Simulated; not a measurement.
Surface energy of faces of fcc Cu in PBE and in RPBE, in the program (plane waves, PAW). Symmetric slabs relaxed with PBE from ideal cuts in 1x1 cells (the lowest computed cut and spin start of each face; real faces may reconstruct in larger cells); RPBE values are single points on them, with the bulk at the same level. No spin-orbit coupling, no U.

```tsv
face	PBE (J/m²)	RPBE (J/m²)
(100)	1.48	1.25
(110)	1.55	1.33
(111)	1.34	1.13
(210)	1.63	1.40
(211)	1.52	?
(221)	1.49	1.27
(310)	1.61	1.38
(311)	1.56	1.33
(320)	1.63	1.40
```

Problem. Fit a straight line y = a·x + b by least squares to the 8 complete rows (x: PBE (J/m²); y: RPBE (J/m²)).

Solution. the means are x̄ = 1.5362 and ȳ = 1.3112; Σ(x − x̄)² = 0.067587 and Σ(x − x̄)(y − ȳ) = 0.063337, so a = 0.937 and b = ȳ − a·x̄ = -0.128. The largest residual is 0.009.

Problem. What does the line predict for the withheld row, (211), and what did the calculation give?

Solution. the line gives 1.30; the calculation gave 1.30, a miss of 0.00, of the size of the fitted rows' scatter and rounding.

The program is a code for electronic structure.
